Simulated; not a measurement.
**H2O on the 1x1 (101) surface of tetragonal HfO2 (a metastable polymorph) (cut with top plane O), one in a 2x1 cell, started at the site 'hollow Hf-Hf-O-O-O over O at depth 1.8 Å'**

Host crystal: tetragonal HfO2, with a band gap (PBE, scalar-relativistic without spin-orbit coupling).

All values below come from HSE06, at the PBE geometry (plane waves to 420 eV, PAW).

Model: 39-atom slab, 7.6 Å thick at the start under the adsorbate (thin: gaps and levels are the slab's own), 2x3x1 mesh, Fermi-Dirac 0.01 eV, dipole correction, single point; no symmetry held, on the structure that PBE left; no spin, no spin-orbit, no U, no dispersion correction. At the end it is bonded to Hf + O. In PBE it is, or lies within 0.03 eV of, the lowest of the starts that converged; the order may differ at this level.

```yaml
energy of the end state, in which the adsorbate came apart, against H2O(g) at the same level: -1.69 eV
change_of_the_step_from_the_bottom_to_the_top_vacuum_level_against_the_clean_slab: -0.43 eV
height of the binding atom over the mean of the host atoms within 0.3 Å of the top one: 0.914 Å
note: in the relaxation the adsorbate left its starting site by 1.9 Å
```

A negative adsorption energy means that the adsorbate is more stable on the surface than in its reference.
